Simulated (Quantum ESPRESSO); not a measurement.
Input and output of a self-consistent single point for HfBrN (Pmmn, 6 atoms in the cell) (Quantum ESPRESSO).

Method of the run: rVV10, GBRV 1.5 ultrasoft (PBE) pseudopotentials (plane waves; Quantum ESPRESSO).

```yaml
crystal:
  lattice:
    - [3.56090, 0.00000, 0.00000]
    - [0.00000, 4.11650, 0.00000]
    - [0.00000, 0.00000, 8.64400]
  atoms:
    - { symbol: Br, position: [0.50000, 0.50000, 0.33930] }
    - { symbol: Br, position: [0.00000, 0.00000, 0.66070] }
    - { symbol: N, position: [0.50000, 0.50000, 0.95900] }
    - { symbol: N, position: [0.00000, 0.00000, 0.04100] }
    - { symbol: Hf, position: [0.00000, 0.50000, 0.10000] }
    - { symbol: Hf, position: [0.50000, 0.00000, 0.90000] }
```

Reference input (self-consistent single point, DFT, PBEsol, plane waves, GBRV 1.5 ultrasoft (PBESOL) pseudopotentials): ecutwfc = 40 Ry; ecutrho = 320 Ry; occupations = smearing; smearing = fd; degauss = 0.0073499 Ry; potentials = {Br: br_pbesol_v1.4.uspp.F.UPF, N: n_pbesol_v1.2.uspp.F.UPF, Hf: hf_pbesol_v1.uspp.F.UPF}; K_POINTS = automatic 6 6 3 0 0 0; conv_thr = 1e-10 Ry; mixing_beta = 0.4. This run's input differs from it in these lines:

```diff
@@ -17,2 +17,3 @@
     degauss = 0.0073499
+    input_dft = 'rvv10'
 /
@@ -23,5 +24,5 @@
 ATOMIC_SPECIES
-Br    79.9040  br_pbesol_v1.4.uspp.F.UPF
-N     14.0070  n_pbesol_v1.2.uspp.F.UPF
-Hf   178.4900  hf_pbesol_v1.uspp.F.UPF
+Br    79.9040  br_pbe_v1.4.uspp.F.UPF
+N     14.0070  n_pbe_v1.2.uspp.F.UPF
+Hf   178.4900  hf_pbe_v1.uspp.F.UPF
 ATOMIC_POSITIONS crystal
```

The program printed (abridged):

```
     Self-consistent Calculation

     iteration #  1     ecut=    40.00 Ry     beta= 0.40

     negative rho (up, down):  2.252E-01 0.000E+00

     total energy              =    -451.31736414 Ry
     estimated scf accuracy    <       6.99456682 Ry

     iteration #  2     ecut=    40.00 Ry     beta= 0.40

     negative rho (up, down):  2.236E-01 0.000E+00

     total energy              =    -452.63825360 Ry
     estimated scf accuracy    <       4.79154869 Ry

     iteration #  3     ecut=    40.00 Ry     beta= 0.40

     negative rho (up, down):  2.232E-01 0.000E+00

     total energy              =    -453.47492008 Ry
     estimated scf accuracy    <       0.14554245 Ry

   [... 9 blocks of this kind left out ...]

     iteration # 13     ecut=    40.00 Ry     beta= 0.40

     negative rho (up, down):  2.264E-01 0.000E+00

     total energy              =    -453.50166202 Ry
     estimated scf accuracy    <          5.2E-10 Ry

     iteration # 14     ecut=    40.00 Ry     beta= 0.40

     negative rho (up, down):  2.264E-01 0.000E+00
     End of self-consistent calculation

     the Fermi energy is     7.9802 ev

!    total energy              =    -453.50166202 Ry
     estimated scf accuracy    <          2.3E-11 Ry
     smearing contrib. (-TS)   =      -0.00000020 Ry
     internal energy E=F+TS    =    -453.50166182 Ry

     convergence has been achieved in  14 iterations

     negative rho (up, down):  2.264E-01 0.000E+00

     Forces acting on atoms (cartesian axes, Ry/au):

     atom    1 type  1   force =     0.00000000    0.00000000    0.01313689
     atom    2 type  1   force =     0.00000000    0.00000000   -0.01313689
     atom    3 type  2   force =     0.00000000    0.00000000    0.01078677
     atom    4 type  2   force =     0.00000000    0.00000000   -0.01078677
     atom    5 type  3   force =     0.00000000    0.00000000    0.00243172
   [... lines left out ...]
     Total force =     0.024284     Total SCF correction =     0.000013
   [... lines left out ...]

     negative rho (up, down):  2.264E-01 0.000E+00
          total   stress  (Ry/bohr**3)                   (kbar)     P=       24.10
   0.00015549   0.00000000   0.00000000           22.87        0.00        0.00
   0.00000000   0.00022024   0.00000000            0.00       32.40        0.00
   0.00000000   0.00000000   0.00011571            0.00        0.00       17.02

   JOB DONE.
```

The run converged in 14 iterations. Against the reference run the pressure goes from -2.46 to 2.41 GPa, the largest force goes from 0.532 to 0.338 eV/Å and the gap on the mesh goes from 2.041 to 2.158 eV.

The starting cell comes from a database of published, mostly measured structures (it also holds non-ambient and calculated ones), without a prior relaxation at this level. Spin-orbit coupling is off.

Cost on one core of a shared machine: roughly 3 min.
